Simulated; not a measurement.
# A computed series for HfC: response to strain

Start from HfC in the rock salt structure (space group Fm-3m, No. 225; a = 4.6513 Å; relaxed with 0.1 eV smearing). Axes: x, y, z lie along the cube axes.

Strains are applied to the cell and any free atomic positions relax; under biaxial strain the out-of-plane vector relaxes too.

The values are results of PBE (PAW, no spin-orbit coupling), not measurements.

| biaxial strain, plane normal [001], relaxed out of plane (%) | out-of-plane strain (%) |
|---|---|
| 0 | 0.00 |
| 0.5 | ? |
| 1 | -0.40 |
| 1.5 | -0.59 |
| 2 | -0.78 |
| 2.5 | -0.97 |
| 3 | -1.16 |

Question: Fit ε⊥ = −νε + γε² (strains in %) to the rows shown and predict the withheld row.

Answer: Least squares on the printed values gives ν = 0.40 (the biaxial Poisson response) and γ = 0.005 (largest residual 0.00 %); this predicts -0.20 %, and the run gives -0.20 %, in agreement.

No phonon test of stability was made. All final runs are without spin polarisation.
